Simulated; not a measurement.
## ZnS, thickness series

Consider ZnS in the zinc blende structure (space group F-43m, No. 216; a = 5.443 Å). Axes: x, y, z lie along the cube axes.

Free-standing slabs (2 atom(s) a layer) normal to [110] with 15 Å of vacuum; in-plane cell held at bulk.

All numbers come from Kohn–Sham DFT with the PBE functional, run with PAW and 420 eV plane waves, spin-orbit coupling left out, earlier PAW set.

Candidates:
(a) 2 layers
(b) 5 layers
(c) 4 layers

Notes on the quantities. excess energy per area of both faces: slab less bulk energy over the cell's area: twice a surface energy.

Order them by excess energy per area of both faces, highest first.

(b) 5 layers (0.84 J/m²), (c) 4 layers (0.82 J/m²), (a) 2 layers (0.63 J/m²)

The excess energy carries the mismatch between the slab's and the bulk's meshes. No phonon test of stability was made.
